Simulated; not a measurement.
Consider a 16-atom cell of Cu(Ga,Rh)O2 started in the delafossite structure, site fractions Ga 0.250, Rh 0.750, short-range order -0.33 in the first shell of the mixed sites (0 is random, a negative value favours unlike neighbours), space group C2/m at the end, an ordered arrangement that its symmetry holds. Its start:

```xyz
16
Lattice="3.0960 5.3638 0.0006 3.0972 -5.3645 0.0000 -1.5487 -0.8942 -5.7447" Properties=species:S:1:pos:R:3 pbc="T T T"
Rh     1.5479     0.8937    -2.8720
Rh     3.0965    -1.7885    -2.8720
Ga    -0.0001    -1.7882    -2.8723
Rh     1.5485    -4.4704    -2.8723
Cu     1.5590    -2.7002     0.0000
Cu    -0.0104     0.0180     0.0000
Cu     3.1061     0.0052     0.0105
Cu     1.5385     2.6764    -0.0099
O     -0.0013    -0.0405    -1.8483
O      1.5129    -2.6631    -1.8483
O      1.5872     2.7045    -1.8549
O      3.0987     0.0009    -1.8370
O      3.0971     1.8279    -3.8958
O      4.6801    -0.9140    -3.8958
O      1.5087    -0.9171    -3.8892
O      3.0944    -3.5779    -3.9071
```

Methods: PBE (plane waves to 420 eV, PAW); HSE06 (plane waves to 420 eV, PAW). Geometries and values that name no level are of the first. Spin–orbit coupling is left out; PBE gaps are too small against experiment. Its k-point mesh 5×4×4, Fermi–Dirac width 0.01 eV. HSE06 ran on meshes of its own (3×3×3); its edges and gaps are taken over the mesh and over extra points off it, mostly where PBE has its edges.

Predict the alloy's volume, bond lengths and gap.


| Quantity | Result |
|---|---|
| volume per atom | 11.89 Å³ |
| O–Rh bonds | 2.063 Å on average, from 2.053 to 2.069 (18) |
| Cu–O bonds | 1.850 Å on average, from 1.847 to 1.851 (8) |
| Ga–O bonds | 2.025 Å on average, from 2.024 to 2.026 (6) |
| PBE gap over the mesh and listed points off it | 0.98 eV |
| HSE06 gap (3×3×3 mesh) | 2.43 eV |
